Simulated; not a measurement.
Consider Ag in the fcc (Cu type) structure (space group Fm-3m, No. 225; a = 4.1043 Å; relaxed with 0.1 eV smearing). Axes: x, y, z lie along the cube axes.

Level of theory: r2SCAN, no spin-orbit coupling.

Base values:

The pressure is 0.0 GPa and the shortest interatomic distance is 2.902 Å.

The change: biaxial strain −2.08 %, plane normal [111], relaxed out of plane (Cartesian); in-plane vectors clamped, the third vector and the atoms free.

Question: Estimate the effect on the ratio −ε⊥/ε∥.

Answer: The ratio −ε⊥/ε∥ is 0.89.

Question: What happens to the pressure?

Answer: The pressure (mean of the normal stresses, compression positive) goes from zero to 2.9 GPa.

Question: Predict the new shortest interatomic distance.

Answer: The shortest interatomic distance falls by 0.060 Å (2.902 Å → 2.842 Å).

Whether these cells are dynamically stable was not tested.
